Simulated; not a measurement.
**Lattice parameter a of rock-salt GaAs (model structure) at several levels of theory**

No measured value is used here.

| level (code) | value (Å) |
|---|---|
| LDA | [?] |
| PBE | 5.392 |
| PBEsol | 5.303 |
| PBE-D3(BJ) | [?] |
| rVV10 | 5.473 |
| r²SCAN | 5.328 |
| HSE06 | 5.331 |

Fill in the missing entries.


- LDA, value (Å): 5.256
- PBE-D3(BJ), value (Å): 5.314

HSE06: hybrids on metals are sensitive to the k mesh and can open a false gap. K meshes differ between the levels. The program's density-functional and Hartree–Fock values are scalar-relativistic unless marked +SOC, with PAW data made under PBE.

A model structure was made by putting elements into a prototype or built by hand; it is no filed structure, need not be a known phase, and can be a saddle point held by its symmetry.
